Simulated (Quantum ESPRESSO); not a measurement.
Short convergence ladders for the (110) slab of CsAu (cut from a parent of space group no. 221; 4 atoms in the cell)

```yaml
crystal:
  lattice:
    - [6.08715, 0.00000, 0.00000]
    - [0.00000, 4.30426, 0.00000]
    - [0.00000, 0.00000, 17.04361]
  atoms:
    - { symbol: Cs, position: [0.50000, 0.00000, 0.41071] }
    - { symbol: Au, position: [0.00000, 0.50000, 0.41071] }
    - { symbol: Cs, position: [0.00000, 0.00000, 0.58929] }
    - { symbol: Au, position: [0.50000, 0.50000, 0.58929] }
```

Base method: LDA (PW92), PseudoDojo standard norm-conserving (LDA) pseudopotentials (plane waves; Quantum ESPRESSO).

Base settings: ecutwfc = 80 Ry; occupations = smearing; smearing = fd; degauss = 0.00147 Ry; potentials = {Cs: Cs.upf, Au: Au.upf}; K_POINTS = automatic 2 3 1 0 0 0; conv_thr = 1e-10 Ry; mixing_beta = 0.2.

The count of work is k-points × plane waves × bands × iterations; it is no time. 

**The vacuum**

The mesh stays at the base's, so the ladder's end is converged at best in this setting alone.

Only quantities that move along the ladder and can be compared are tabulated; the gap is left out on so coarse a mesh.

| vacuum between outermost atoms (Å) | free energy less the last step's (meV/atom) | largest difference of a force vector from the last step's (eV/Å) | count of work / last |
|---|---|---|---|
| 3.0 | -238.88 | 0.297 | 0.16 |
| 5.0 | -37.94 | 0.096 | 0.21 |
| 14.0 | 0.00 | 0.000 | 0.45 |
| 30.0 | 0.00 | 0.000 | 1.0 |

At 3.0 Å the gap is about as wide as the spacing between the slab's own layers, so the periodic images join into nearly bulk CsAu: that row has lost its surfaces and is no longer a slab.

Smallest vacuum between outermost atoms (Å) that holds the forces within 0.01 eV/Å of the last step, with all finer ones: 14.0, at 0.45 of the last step's count of work; the step before is off by 0.096 eV/Å.

Smallest vacuum between outermost atoms (Å) that holds the free energy within 1 meV/atom of the last step, with all finer ones: 14.0, at 0.45 of the last step's count of work; the step before is off by 38 meV/atom.

**The k-point mesh**

Only quantities that move along the ladder and can be compared are tabulated.

```csv
K_POINTS,free energy less the last step's (meV/atom),largest difference of a force vector from the last step's (eV/Å),count of work / last
automatic 1 2 1 0 0 0,62.72,0.074,0.17
automatic 2 3 1 0 0 0,-5.58,0.018,0.33
automatic 3 4 1 0 0 0,2.24,0.006,0.54
automatic 5 7 1 0 0 0,0.00,0.000,1.0
```

Coarsest K_POINTS that holds the forces within 0.02 eV/Å of the last step, with all finer ones: automatic 2 3 1 0 0 0, at 0.33 of the last step's count of work; the step before is off by 0.074 eV/Å.

Coarsest K_POINTS that holds the free energy within 5 meV/atom of the last step, with all finer ones: automatic 3 4 1 0 0 0; the step before is off by 5.6 meV/atom.

**The plane-wave cutoff**

The mesh stays at the base's, so the ladder's end is converged at best in this setting alone.

Only quantities that move along the ladder and can be compared are tabulated; the gap is left out on so coarse a mesh.

```csv
ecutwfc,free energy less the last step's (meV/atom),largest difference of a force vector from the last step's (eV/Å),count of work / last
40 Ry,1133.22,0.019,0.19
56 Ry,58.93,0.001,0.30
80 Ry,0.31,0.000,0.51
120 Ry,0.00,0.000,1.0
```

Coarsest ecutwfc that holds the free energy within 2 meV/atom of the last step, with all finer ones: 80 Ry; the step before is off by 59 meV/atom.

Coarsest ecutwfc that holds the forces within 0.005 eV/Å of the last step, with all finer ones: 56 Ry, at 0.30 of the last step's count of work; the step before is off by 0.019 eV/Å.

On the base run: the starting cell comes from a database of computed structures (which also holds hypothetical and non-ambient phases and stackings), without a prior relaxation at this level. The slab is cut from that crystal, and its faces are unrelaxed. Its lattice was rescaled by up to half a per cent.
